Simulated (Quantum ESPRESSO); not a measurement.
Troubleshooting Quantum ESPRESSO: a failed run on YN (Fm-3m, 2 atoms in the cell). The aim is a self-consistent single point with DFT, revPBE, plane waves, SSSP 1.1.2 efficiency (PBE) pseudopotentials.

This input was run:

```fortran
&control
  calculation = 'scf'
  prefix = 'yn'
  outdir = './tmp/'
  pseudo_dir = './'
  verbosity = 'high'
  tprnfor = .true.
  tstress = .true.
/
&system
  ibrav = 0
  nat = 2
  ntyp = 2
  ecutwfc = 45
  ecutrho = 360
  occupations = 'smearing'
  smearing = 'mp'
  degauss = 0.0036749
  input_dft = 'revpbe'
/
&electrons
  conv_thr = 1.0d-10
  electron_maxstep = 2
  mixing_beta = 0.3
/
ATOMIC_SPECIES
Y     88.9058  Y_pbe_v1.uspp.F.UPF
N     14.0070  N.pbe-n-radius_5.UPF
ATOMIC_POSITIONS crystal
Y     0.0000000000    0.0000000000    0.0000000000
N     0.5000000000    0.5000000000    0.5000000000
K_POINTS automatic
11 11 11  0 0 0
CELL_PARAMETERS angstrom
   0.0000000000     2.4845960000     2.4845960000
   2.4845960000     0.0000000000     2.4845960000
   2.4845960000     2.4845960000     0.0000000000
```

The program printed (abridged):

```
     Self-consistent Calculation

     iteration #  1     ecut=    45.00 Ry     beta= 0.30

---- Real-time Memory Report at c_bands before calling an iterative solver
           123 MiB given to the printing process from OS
            33 MiB allocation reported by mallinfo(arena+hblkhd)
------------------

     negative rho (up, down):  4.347E-02 0.000E+00

     total energy              =    -107.81760843 Ry
     estimated scf accuracy    <       0.79730847 Ry

     iteration #  2     ecut=    45.00 Ry     beta= 0.30

---- Real-time Memory Report at c_bands before calling an iterative solver
           147 MiB given to the printing process from OS
            53 MiB allocation reported by mallinfo(arena+hblkhd)
------------------

     negative rho (up, down):  4.379E-02 0.000E+00

     total energy              =    -107.97502442 Ry
     estimated scf accuracy    <       0.01795847 Ry
     End of self-consistent calculation

     convergence NOT achieved after   2 iterations: stopping

   JOB DONE.
```

### Question
Find the mistake and give the fix.

### Answer
The fault is an iteration limit that is too low. The loop is cut before its threshold is met, so whatever is printed at the end is not self-consistent. To fix it, raise the limit, or leave it to the default. The run ended unconverged after 2 iterations.

An input that runs soundly differs in these lines (not the only fix; some lines may just follow from the change or write a value another way):
```diff
-  electron_maxstep = 2
```

With that input, the run converged in 16 iterations: free energy E − TS -1469.1326 eV; top of the valence band (on the code's own zero) 11.59 eV; gap on the k-point mesh 0.36 eV; pressure -3.93 GPa (DFT, revPBE, plane waves, SSSP 1.1.2 efficiency (PBE) pseudopotentials).

On the sound input: the starting cell comes from a database of computed structures (which also holds hypothetical and non-ambient phases and stackings), without a prior relaxation at this level. Its lattice was rescaled by a random factor within 2.5 % of one. With a pressure of about -4 GPa the cell is away from its equilibrium volume at this level.
